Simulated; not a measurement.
## BN: response to strain

Take BN (space group P6_3/mmc, No. 194; a = 2.5005 Å, c = 6.4117 Å; layered, stacked along the Cartesian z axis) as the base. Axes: x lies along a and z along c of the hexagonal cell.

Strains are applied to the cell and any free atomic positions relax; under biaxial strain the out-of-plane vector relaxes too. It changes by less than 0.01 Å here, close to the noise of the relaxation, so the ratio −ε⊥/ε∥ shows only that the response is small, and its trend with strain carries no meaning.

Level of theory: PBEsol-D3(BJ), PAW, 420 eV (no spin-orbit coupling).

| case | smallest direct gap | ratio −ε⊥/ε∥ |
|---|---|---|
| base | 4.49 eV | – |
| biaxial strain −3.00 %, plane normal [001], relaxed out of plane | 4.72 eV | 0.03 |
| biaxial strain −2.40 %, plane normal [001], relaxed out of plane | 4.68 eV | 0.03 |
| biaxial strain −1.80 %, plane normal [001], relaxed out of plane | ___ | 0.04 |
| biaxial strain −1.20 %, plane normal [001], relaxed out of plane | 4.58 eV | 0.05 |
| biaxial strain −0.60 %, plane normal [001], relaxed out of plane | 4.54 eV | – |

Q: Complete the table.

A: 
- biaxial strain −1.80 %, plane normal [001], relaxed out of plane, smallest direct gap: 4.63 eV

Semilocal Kohn–Sham gaps tend to fall short of experiment. Whether these cells are dynamically stable was not tested.
